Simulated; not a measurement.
The slab is wurtzite AlN(10-10), 3x2 cell, 3 double layers, lowest double layer fixed; cell 9.3 x 10.0 Å; about 6 Å thick over the host's atoms, 24 atoms held. Computed with PBE-D3(BJ) (plane waves to 420 eV, PAW). k mesh 1 x 1 x 1. The slab states were run without spin polarisation. Slab thickness, cell and mesh are as stated and are not converged limits. Each barrier is the saddle point's height over the relaxed start (climbing-image NEB, finished by a saddle search where needed); no vibrational corrections are included. The saddle order is not shown. The ends were relaxed from one prepared geometry each.

Consider this step: CH4 dissociates at its C-H bond, C on Al and H on N (to an N site 3.2 Å from the first). Bonds to break: C(a0)-H(a2). Bonds to form or keep: N(24)-H(a2), Al(37)-C(a0).

Relaxed start, atoms near the reaction:

| atom | x (Å) | y (Å) | z (Å) |
|---|---|---|---|
| N(0) | 0.007 | 1.861 | 7.224 |
| Al(1) | 0.005 | 0.106 | 6.983 |
| Al(2) | 1.559 | 2.439 | 6.443 |
| N(3) | 1.570 | 4.339 | 6.373 |
| Al(4) | 1.559 | -0.022 | 4.500 |
| N(5) | 1.559 | 1.874 | 4.561 |
| N(12) | 0.007 | 6.837 | 7.221 |
| Al(13) | 0.008 | 5.082 | 6.982 |
| Al(14) | 1.563 | 7.415 | 6.443 |
| N(15) | 1.556 | -0.642 | 6.355 |
| Al(16) | 1.567 | 4.956 | 4.516 |
| N(17) | 1.558 | 6.851 | 4.559 |
| N(24) | 3.114 | 1.848 | 7.215 |
| Al(25) | 3.114 | 0.093 | 6.978 |
| Al(26) | 4.669 | 2.439 | 6.443 |
| N(27) | 4.659 | 4.339 | 6.373 |
| Al(28) | 4.670 | -0.022 | 4.500 |
| N(29) | 4.669 | 1.874 | 4.561 |
| Al(30) | 3.114 | 2.469 | 3.723 |
| N(31) | 3.114 | 4.362 | 3.665 |
| N(36) | 3.114 | 6.852 | 7.212 |
| Al(37) | 3.114 | 5.076 | 7.071 |
| Al(38) | 4.666 | 7.415 | 6.443 |
| N(39) | 4.673 | -0.642 | 6.355 |
| Al(40) | 4.662 | 4.956 | 4.516 |
| N(41) | 4.670 | 6.851 | 4.559 |
| Al(42) | 3.114 | 7.444 | 3.725 |
| N(48) | 6.222 | 1.861 | 7.224 |
| Al(49) | 6.224 | 0.106 | 6.983 |
| N(60) | 6.222 | 6.837 | 7.221 |
| Al(61) | 6.221 | 5.082 | 6.982 |
| C(a0) | 3.096 | 4.305 | 9.554 |
| H(a1) | 3.123 | 5.365 | 9.238 |
| H(a2) | 3.108 | 3.529 | 8.757 |
| H(a3) | 2.176 | 4.156 | 10.129 |
| H(a4) | 3.979 | 4.128 | 10.178 |

Q: What does the calculation give for this step?

A: Barrier 0.42 eV forward and 1.08 eV back, reaction energy -0.66 eV.

Q: How long are the bonds that change, at the top of the path?

A: 
| pair | start (Å) | top (Å) | end (Å) |
|---|---|---|---|
| N(24)-H(a2) | 2.28 | 1.41 | 1.03 |
| Al(37)-C(a0) | 2.60 | 2.17 | 2.00 |
| C(a0)-H(a2) | 1.11 | 1.37 | 2.47 |
